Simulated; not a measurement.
**What pressure 9 GPa does to YN**

Start from YN in the rock salt structure (space group Fm-3m, No. 225; a = 4.8957 Å).

Perturbation: cell and atoms relaxed at a pressure of 9 GPa.

Method: r2SCAN (PAW; 500 eV plane waves; without spin-orbit coupling). Settings: 12×12×12 k-points, 0.05 eV Fermi–Dirac smearing.

```tsv
quantity	base	changed	shift
volume per atom	14.67 Å³	13.98 Å³	-0.69 Å³
density	5.83 g/cm³	6.11 g/cm³	+0.287 g/cm³
lattice parameter a	4.896 Å	4.818 Å	-0.078 Å
shortest interatomic distance	2.448 Å	2.409 Å	-0.039 Å
enthalpy H = E + PV relative to the base's energy	–	+0.80 eV/atom	–
band gap	0.58 eV	0.50 eV	-0.086 eV
gap character	indirect, Γ → X	indirect, Γ → X	–
smallest direct gap	0.98 eV	0.85 eV	-0.13 eV
mean gap deformation potential ΔEg/Δln V	–	+1.8 eV	–
width of the top valence band	2.28 eV	2.42 eV	+0.14 eV
electron mass	1.3 mₑ along k, 0.15 mₑ across (at X)	1.2 mₑ along k, 0.13 mₑ across (at X)	–
hole mass (degenerate bands, along [100])	0.17, 1.1, 1.1 mₑ (at Γ)	0.17, 1.1, 1.1 mₑ (at Γ)	–
```

Final structure:

```
CELL_PARAMETERS angstrom
      0.00000     2.40893     2.40893
      2.40893     0.00000     2.40893
      2.40893     2.40893     0.00000
ATOMIC_POSITIONS crystal
  Y  0.00000 0.00000 0.00000
  N  0.50000 0.50000 0.50000
```

Load acts through the strain it causes; cell and atoms are relaxed under it. Masses are band curvatures over ±0.01 Å⁻¹ around the edge. Along k means along the line from Γ to the band edge. Stability against distortions was not tested. Competing high-pressure phases were not computed.
